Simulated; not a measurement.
AlP (F-43m), r2SCAN with spin-orbit coupling, rigid bands: N_c = 1.71e19 cm⁻³ at 300 K and an electron conductivity mass of 0.338 mₑ.

For 1e16 electrons per cm³ at 300 K, place the Fermi level, estimate the Seebeck coefficient of a parabolic band with constant τ, and give mobility and conductivity for τ = 5 fs.

The level lies k_BT ln(N_c/n) = 0.192 eV below the conduction-band minimum. S ≈ −(k_B/e)[ln(N_c/n) + 5/2] = -857 μV/K, against -854 μV/K from the full bands (mean over directions). μ = eτ/m = 26.0 cm²/(V·s) and σ = neμ = 0.0417 S/cm. τ is assumed, not computed.

Band transport and this doping are assumed; polarons and phonon drag are left out.
